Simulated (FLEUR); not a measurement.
**A short convergence ladder for Dy (P-3m1, 2 atoms in the cell)**

```
Dy
1.0
    1.80398    -3.12458     0.00000
    1.80398     3.12458     0.00000
    0.00000     0.00000     5.67825
Dy
2
Direct
  0.33333   0.66667   0.25881
  0.66667   0.33333   0.75000
```
Moments meant for the start (each program seeds them in its own way; μB, in the order of the atoms Dy Dy): 5.0 5.0.

Base method: FLEUR with PBE, all-electron FLAPW (FLEUR), scalar-relativistic valence.

Base settings: Kmax = 3.8 1/bohr; GmaxXC = 13.3 1/bohr; xcFunctional = pbe; jspins = 2; l_soc = F; mode = hist; fermiSmearingEnergy = 0.00367493 Htr; mesh (inpgen div1-3) = 4 4 2; inpgen gamma flag = true; Gmax = 13.3 1/bohr.

Core times come from one kind of shared machine, to one figure; runs under 30 s give none.

**The basis cutoff**

Moved along: Gmax, GmaxXC.

The second cell is the first with its lattice scaled by 0.98.

The mesh stays at the base's, so the ladder's end is converged at best in this setting alone.

Only quantities that move along the ladder and can be compared are tabulated.

The order is ferromagnetic; the net moment drifts smoothly with the cutoff, from 4.387 to 4.529 μB/atom.

| Kmax | free energy less the last step's (meV/atom) | energy of the compressed cell less the first (meV/atom) | largest difference of a force vector from the last step's (eV/Å) | net moment (μB/atom) | core time / last (rough) |
|---|---|---|---|---|---|
| 2.25 1/bohr | 9746.25 | -675.37 | 0.009 | 4.387 | 0.4 |
| 2.55 1/bohr | 2762.80 | -200.98 | 0.128 | 4.435 | 0.4 |
| 3.4 1/bohr | 66.55 | 13.02 | 0.002 | 4.520 | 0.8 |
| 3.8 1/bohr | 0.00 | 12.05 | 0.000 | 4.529 | 1 |

Coarsest Kmax that holds the energy of the compressed cell less the first within 2 meV/atom of the last step, with all finer ones: 3.4 1/bohr; the step before is off by 210 meV/atom.

Coarsest Kmax that holds the forces within 0.01 eV/Å of the last step, with all finer ones: 3.4 1/bohr; the step before is off by 0.13 eV/Å.

Coarsest Kmax that holds the net moment within 0.05 μB/atom of the last step, with all finer ones: 3.4 1/bohr; the step before is off by 0.094 μB/atom.

On the base run: the starting cell has typed, rounded lattice constants, without a prior relaxation at this level. Its lattice was rescaled by up to half a per cent. One atom was moved a little off its site on purpose. The magnetic order is the one reached from the typed start; others were not searched systematically. With U or open f shells several self-consistent states can exist. The f electrons are in the valence without U or exact exchange, which can misplace them near the Fermi level. Spin-orbit terms, which matter for f shells, are left out. Values depend on the basis (sphere radii, cutoffs, local orbitals), which need not be converged.
